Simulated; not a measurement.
**ZrC: response to strain**

Consider ZrC in the rock salt structure (space group Fm-3m, No. 225; relaxed with 0.1 eV smearing).

```xyz
2
Lattice="0.0000 2.3544 2.3544 2.3544 0.0000 2.3544 2.3544 2.3544 0.0000" Properties=species:S:1:pos:R:3 pbc="T T T"
Zr     0.0000     0.0000     0.0000
C      2.3544     2.3544     2.3544
```

Cartesian axes are those of the cell as printed.

Strains are applied to the cell and any free atomic positions relax; under biaxial strain the out-of-plane vector relaxes too.

Level of theory: plane-wave PAW DFT at the PBE level (unnamed code 420 eV), no spin-orbit coupling.

Notes on the quantities. energy relative to the base: free energy F; pressure: mean of the normal stresses, compression positive.

| case | energy relative to the base | volume per atom | pressure |
|---|---|---|---|
| base | 0 meV/atom | 13.05 Å³ | 0.0 GPa |
| biaxial strain −2.50 %, plane normal [111], relaxed out of plane | +26 meV/atom | 12.58 Å³ | 8.7 GPa |
| biaxial strain −2.08 %, plane normal [111], relaxed out of plane | +18 meV/atom | 12.66 Å³ | 7.1 GPa |
| biaxial strain −1.67 %, plane normal [111], relaxed out of plane | +11 meV/atom | 12.74 Å³ | 5.7 GPa |
| biaxial strain −1.25 %, plane normal [111], relaxed out of plane | +6.3 meV/atom | 12.82 Å³ | 4.2 GPa |
| biaxial strain −0.83 %, plane normal [111], relaxed out of plane | +2.7 meV/atom | 12.90 Å³ | 2.7 GPa |
| biaxial strain −0.42 %, plane normal [111], relaxed out of plane | +0.7 meV/atom | 12.97 Å³ | 1.4 GPa |
| biaxial strain +0.42 %, plane normal [111], relaxed out of plane | +0.7 meV/atom | 13.13 Å³ | -1.3 GPa |
| biaxial strain +0.83 %, plane normal [111], relaxed out of plane | +2.6 meV/atom | 13.21 Å³ | -2.6 GPa |
| biaxial strain +1.67 %, plane normal [111], relaxed out of plane | +11 meV/atom | 13.36 Å³ | -5.0 GPa |

No phonon test of stability was made. The final runs are not spin-polarised.
